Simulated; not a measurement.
A self-consistent single point of AlFe3 (I4mm, 4 atoms in the cell) with the unnamed code.

Computed with PBEsol, default PAW files made with PBE (plane waves; the unnamed code).

```xyz
4
Lattice="0.0000 2.8727 2.8727 2.8727 0.0000 2.8727 2.8727 2.8727 0.0000" Properties=species:S:1:pos:R:3 pbc="T T T"
Al     0.0000     0.0000     0.0500
Fe     2.8727     2.8727     2.8727
Fe     1.4364     1.4364     1.4364
Fe     4.3091     4.3091     4.3091
```
Moments meant for the start (each program seeds them in its own way; μB, in the order of the atoms Al Fe Fe Fe): 0.0 4.0 4.0 4.0.

Reference input (self-consistent single point, DFT, PBEsol, plane waves, default PAW files made with PBE): basis.ecutwfc = 420 eV; kpoints.mp_grid.grid = 8 8 8; hamiltonian.xc = pbesol; hamiltonian.pseudopotentials = {kind: paw} (the program's default PAW files); magnetization.spin_polarized = true; scf.occupations.method = fermi_dirac; scf.occupations.width = 0.1 eV. This run's input differs from it in these lines:

Unnamed-code input:
```diff
@@ -15,3 +15,3 @@
   mp_grid:
-    grid: [8, 8, 8]
+    grid: [13, 13, 13]
 hamiltonian:
@@ -25,3 +25,3 @@
     method: fermi_dirac
-    width: 0.1
+    width: 0.05
 output:
```

The program printed (abridged):

```
SCF iter   1: F=—  HF=-13872.864104 eV  |F-HF|=—  |Δ(HF+E_count)|=         —  Δρ=2.01e-1 (↑2.01e-1 ↓1.00e-1)  dr2=4.41e0  dr2_m=9.43e0  M=6.460 μB ∫|m|=6.803 μB  β_m=0.30  ethr=3.10e-3  ⟨swp⟩=6.7  Hψ=57400  notcnv=0  defer=14
Mixer restart at iter 1: flushing history
all-band conjugate gradients solve this SCF's bands
preconditioner: auto → Kerker (q_TF=auto, 2.762 Å⁻¹)
   [... lines left out ...]
SCF iter  13: F=—  HF=-13871.803924 eV  |F-HF|=—  |Δ(HF+E_count)|=   6.80e-8  Δρ=2.02e-6 (↑1.72e-6 ↓2.02e-6)  dr2=6.60e-9  dr2_m=1.56e-10  M=5.951 μB ∫|m|=6.526 μB  β_m=0.97  ethr=1.57e-9  ⟨swp⟩=1.9  Hψ=16883  notcnv=0  defer=1242
SCF iter  14: F=-13871.803924 eV  HF=-13871.803924 eV  |F-HF|=1.23e-9  |Δ(HF+E_count)|=  4.91e-10  Δρ=1.12e-6 (↑5.56e-7 ↓1.12e-6)  dr2=1.17e-9  dr2_m=4.30e-11  M=5.951 μB ∫|m|=6.526 μB  ethr=1.29e-11  ⟨swp⟩=6.6  Hψ=57978  notcnv=0
SCF 1 converged in 14 iterations: F = -13871.803924 eV  dr2 = 1.17e-9
Magnetization: 5.9513 μB (28.4756 up, 22.5244 down)
Absolute magnetization: 6.5267 μB (∫|ρ↑−ρ↓|, with the PAW one-centre terms)
Spin contamination: 0.1268 ħ² per cell (⟨S²⟩ above its minimum at these occupations)
Per-site moments (μB) at R_I (Å): [(-0.07411094969168883, 1.0144631936445212), (2.3987091492092425, 1.0262317896406834), (1.89377261846006, 1.0144631936445212), (1.893772618460059, 1.0144631936445212)]
Free energy (F): -13871.803924 eV
Internal energy: -13871.776574 eV  (E = F + TS)
E sigma→0 (E₀):  -13871.790249 eV
Entropy (-TS):   -0.027350 eV (-6.838 meV/atom)
Fermi energy:    15.847843 eV
--- Forces (eV/Å), atoms counted from 1 ---
  atom   1  Al     0.00000000     0.00000000    -0.47645927
  atom   2  Fe     0.00000000     0.00000000     0.04591985
   [... lines left out ...]
  atom   4  Fe     0.00000000    -0.00000000     0.21526963
--- Stress (GPa, compression-positive) ---
       -7.598143       0.000000      -0.000000
        0.000000      -7.598143       0.000000
       -0.000000       0.000000      -7.651747
  P = ⅓ Tr σ = -7.6160 GPa (-76.160 kbar)
  The stress holds the Pulay correction. Without it, at fixed plane waves, as pw.x and ABINIT print it: P = -7.7002 GPa
```

The run converged in 14 iterations. Against the reference run the free energy rises by 11.4 meV/atom (the narrower smearing shrinks the entropy term -TS from -0.123 to -0.027 eV per cell, which a fall in the internal energy partly offsets; the energy extrapolated to zero smearing hardly changes), the pressure goes from -7.41 to -7.62 GPa, the largest force hardly changes (0.479 to 0.476 eV/Å) and the size of the net moment stays at 1.49 μB/atom.

The starting cell comes from a database of computed structures (which also holds hypothetical and non-ambient phases and stackings), without a prior relaxation at this level. Its lattice was rescaled by up to half a per cent. One atom (Al) was moved a little off its site on purpose, which lowers the symmetry from Fm-3m to I4mm. The magnetic order is the one reached from the typed start; others were not searched systematically. With a pressure of about -8 GPa the cell is away from its equilibrium volume at this level. The unnamed code's pressure includes its estimate of the finite-basis (Pulay) stress.

Cost on one core of a shared machine: roughly 60 s.
